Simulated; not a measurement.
**Effect of x(Al) = 0.5, 12 atoms, Cm on GaN**

Base system: GaN in the wurtzite structure (space group P6_3mc, No. 186; a = 3.183 Å, c = 5.184 Å).

The other end (x = 1) is AlN in the wurtzite structure (space group P6_3mc, No. 186): 10.40 Å³/atom, gap 4.88 eV.

One thing is altered: Al replaces 50.0 % of the Ga, ordered in a cell of 12 atoms (starting symmetry Cm) and fully relaxed.

Calculations: r2SCAN (plane waves to 500 eV, PAW, no SOC). Settings: 11×11×5 k-points, 0.05 eV Fermi–Dirac smearing, for the changed cell.

The volume per atom shrinks by 0.48 Å³ to 10.89 Å³ and the band gap goes up by 1.17 eV to 3.52 eV. The gap character (in this cell's own zone, which can be folded) is still direct at Γ and the valence-band top at Γ (three highest levels, from the VBM) becomes 0.00, -0.01, -0.07 eV (base: 0.00, 0.00, -0.04 eV). The mixing energy is +4 meV/atom and the deviation of the volume from the linear (Vegard-type) interpolation comes out as 0.0 %. The bowing parameter b of this ordering, from Eg = [1−x] Eg[0] + x Eg[1] − b x [1−x], amounts to 0.4 eV and the mean first-shell distances comes out as Ga–N 1.945 Å (end compound: three bonds of 1.946 Å and one of 1.953 Å), Al–N 1.895 Å (end compound: three bonds of 1.888 Å and one of 1.900 Å).

Each cell is one ordered arrangement of few atoms, which overstates ordering effects compared with a random alloy. Whether these cells are dynamically stable was not tested. Labels are those of the standard path for the cell's own space group.

The program is an electronic-structure code.
